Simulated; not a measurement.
Antifluorite Rb2S was calculated with PBE-D4 (plane waves, PAW).

Run with plane-wave cutoff 520 eV, 8×8×8 k mesh, Fermi–Dirac smearing 0.01 eV, scalar-relativistic PAW data made under PBE.

Response to compression and expansion:

| V (Å³/atom) | P (GPa) | direct gap at Γ (eV) | smallest gap on the k mesh (eV) |
|---|---|---|---|
| 36.722 | 1.17 | 2.604 | 2.149 |
| 37.504 | 0.74 | 2.529 | 2.104 |
| 38.285 | 0.35 | 2.457 | 2.059 |
| 39.066 | 0.00 | 2.388 | 2.016 |
| 39.848 | -0.31 | 2.322 | 1.973 |
| 40.629 | -0.59 | 2.259 | 1.932 |
| 41.410 | -0.85 | 2.198 | 1.892 |

The fundamental gap (2.02 eV at the equilibrium volume, with added k points) lies elsewhere than Γ–Γ.

Spin–orbit coupling is not included.
